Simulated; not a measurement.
Checking a run of the unnamed code on ZrO₂ (P2_1/c, 12 atoms in the cell). The aim is a self-consistent single point with DFT, PBE, plane waves, PAW files.

Cell that was meant: a = 5.0483 Å, b = 5.1209 Å, c = 5.2204 Å, α = 90.00°, β = 99.44°, γ = 90.00°.

Part of the input:

Unnamed-code input:
```yaml
  pseudopotentials: { paw: { folder: ./paw }, kind: paw }
scf:
  occupations: { method: fixed }
  convergence: { dr2_threshold: 1.0e+00 eV }
output:
  forces: true
  eigenvalues: true
```

The program printed (abridged):

```
WARN basis.ecutwfc = 420 eV, the default
   [... lines left out ...]
Symmetry: 4 space group operations
Space group: P21/c (ITA 14), of the structure as read, at distance tolerance 5.1e-5 Å
k-points: 10 of 27
Initial density: superposition of atomic densities (chi_scale 0.1, normalization cell, long waves kept (reshape's long-wave potential 0.01 eV rms))
Initial wavefunctions: pseudopotential atomic-orbital guess
Eigensolver: davidson
Functional: x = pbe(κ = 0.804, μ = 0.2195149727645171), c = pbe(β = 0.06672455060314922)
SCF iter   1: F=—  HF=-21296.426467 eV  |F-HF|=—  |Δ(HF+E_count)|=         —  Δρ=6.34e-2  dr2=5.31e0  ethr=3.10e-3  ⟨swp⟩=4.0  Hψ=2014  notcnv=0  defer=96
all-band conjugate gradients solve this SCF's bands
preconditioner: auto → Resta (q_TF=auto, 2.584 Å⁻¹)
SCF iter   2: F=—  HF=-21295.763942 eV  |F-HF|=—  |Δ(HF+E_count)|=   6.63e-1  Δρ=3.49e-2  dr2=1.39e0  ethr=3.10e-3  ⟨swp⟩=2.0  Hψ=1008  notcnv=0  defer=79
SCF iter   3: F=-21295.514389 eV  HF=-21295.674172 eV  |F-HF|=1.60e-1  |Δ(HF+E_count)|=   8.98e-2  Δρ=1.56e-2  dr2=4.03e-1  ethr=1.04e-3  ⟨swp⟩=11.9  Hψ=4588  notcnv=0
WARN: F and its Harris–Foulkes estimate disagree by 1.60e-1 eV at the final density (on a DFT+U run the figure also counts the on-site term, by absolute value) …
solved again in the potential of the output density, both published band edges move by more than their bars of 0.0100 and 0.0100 eV — the edges read 11.009 and …
SCF 1 converged in 3 iterations: F = -21295.514389 eV  dr2 = 4.03e-1
Stability not checked: this state was not tested for a lower state beside it, because too few of the mixer's solves of this state at the end of the SCF gave a …
Free energy (F): -21295.514389 eV
Internal energy: -21295.514389 eV  (E = F + TS)
E sigma→0 (E₀):  -21295.514389 eV
Fermi energy:    11.009152 eV
--- Forces (eV/Å), atoms counted from 1 ---
  atom   1  Zr    -0.23969246     0.06611344    -0.09494961
  atom   2  Zr     0.23969246    -0.06611344     0.09494961
  atom   3  Zr     0.23969246     0.06611344     0.09494961
  atom   4  Zr    -0.23969246    -0.06611344    -0.09494961
   [... lines left out ...]
  atom  12  O      0.19756676     0.04235617    -0.08100456
--- Stress (GPa, compression-positive) ---
       19.525812       0.000000       0.832655
        0.000000      19.630291       0.000000
        0.832838       0.000000      18.410431
  P = ⅓ Tr σ = 19.1888 GPa (191.888 kbar)
  The stress holds the Pulay correction. Without it, at fixed plane waves, as pw.x and ABINIT print it: P = 18.7916 GPa
```

Is anything amiss in this input, and did it matter?

The run is not sound. The fault is a convergence threshold that is too loose. A loop that stops early leaves an energy error of second order in the density error, but errors of first order in forces and stress. To fix it, tighten the threshold. The run converged in 3 iterations without an error; against the sound input the free energy rises by 11.1 meV/atom, the pressure goes from 20.09 to 19.19 GPa, the largest force goes from 0.442 to 0.266 eV/Å and the gap on the mesh goes from 4.011 to 4.094 eV.

An input that runs soundly differs in these lines (not the only fix; some lines may just follow from the change or write a value another way):
```diff
-  convergence: { dr2_threshold: 1.0e+00 eV }
```

With that input, the run converged in 9 iterations: free energy E − TS (on the zero of these files) -21295.6475 eV; top of the valence band (on the code's own zero) 11.26 eV; gap on the k-point mesh 4.01 eV; pressure 20.09 GPa; largest force (vector length) 0.442 eV/Å (DFT, PBE, plane waves, PAW files).

On the sound input: the starting cell comes from a database of computed structures (which also holds hypothetical and non-ambient phases and stackings), without a prior relaxation at this level. Its lattice was rescaled by a random factor within 2.5 % of one. With a pressure of about 20 GPa the cell is away from its equilibrium volume at this level. The unnamed code's pressure includes its estimates of the finite-basis (Pulay) stress and of the error left by incomplete SCF convergence. In the run with the loose threshold the latter is as large as 11.9 GPa in one component, so the small change in pressure is what remains after that correction.
